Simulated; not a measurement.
**S on the 1x1 (0001) surface of hcp Co, ferromagnetic, one in a 2x1 cell, started at the site 'top Co'**

All values below come from PBE (plane waves to 420 eV, PAW).

Set-up: 9 atoms, 6.0 Å thick at the start under the adsorbate (thin: gaps and levels are the slab's own); mesh 7x14x1; 0.1 eV smearing; dipole correction on; 4 atoms held, the rest relaxed; symmetry of the start imposed; spin-polarised, no spin-orbit, no U, no dispersion correction. At the end it is bonded to 3 Co. In PBE this state lies 0.06 eV over the lowest of the starts that converged ('bridge Co-Co (span 2.5 Å)').

```yaml
adsorption energy against ⅛ S8(g): -1.23 eV
work_function_of_the_top_face: 4.93 eV
change_of_the_work_function: -0.045 eV
change_of_the_step_from_the_bottom_to_the_top_vacuum_level_against_the_clean_slab: -0.036 eV
energy_released_by_relaxation: 0.94 eV
height of the binding atom over the mean of the host atoms within 0.3 Å of the top one: 1.675 Å
magnetic_moment_of_the_cell: 12.72 μB
nearest_host_atoms_of_the_binding_atom: Co at 2.20 Å, Co at 2.22 Å, Co at 2.22 Å (the last two are periodic images of each other)
largest_move_of_a_host_atom: 0.04 Å
note: in the relaxation the adsorbate left its starting site by 1.4 Å
cost: very roughly 11 core-minutes
```

A negative adsorption energy means that the adsorbate is more stable on the surface than in its reference.
